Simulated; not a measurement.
## ZnGeP2, response to strain

The reference is ZnGeP$_{2}$ in the chalcopyrite structure (space group I-42d, No. 122; a = 5.500 Å, c = 10.845 Å).

Strains are applied to the cell and any free atomic positions relax.

The values are results of PBE, scalar-relativistic without spin-orbit coupling, not measurements.

Notes on the quantities. band gap: an upper bound: an edge found on the path is not a true extremum; the base alone; energy relative to the base: free energy F.

| variant | shortest interatomic distance | band gap | energy relative to the base |
|---|---|---|---|
| base | 2.360 Å | 1.14 eV | 0 meV/atom |
| isotropic strain +0.75 % | 2.376 Å | 1.02 eV | +2.3 meV/atom |
| isotropic strain +1.50 % | 2.391 Å | 0.88 eV | +9.1 meV/atom |
| isotropic strain +2.25 % | 2.407 Å | 0.73 eV | +20 meV/atom |
| isotropic strain +3.00 % | 2.423 Å | 0.60 eV | +35 meV/atom |

Stability against distortions was not tested.
